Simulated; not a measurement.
YSi2 (model structure, started from the AlB2 type, P6/mmm, No. 191, 3 atoms in the cell): properties by level of theory

```csv
level (code),lattice constant a (Å),c axis length (Å)
PBE,4.102,3.957
PBEsol,4.066,3.893
PBE-D3(BJ),4.055,___
```

**Question.** Fill in the missing entries.

**Answer.** 
- PBE-D3(BJ), c axis length (Å): 3.886

The program's density-functional and Hartree–Fock values are scalar-relativistic unless marked +SOC, with PAW data made under PBE.

A model structure was made by putting elements into a prototype or built by hand; here it ended with the formula and space group of a phase in our tables.
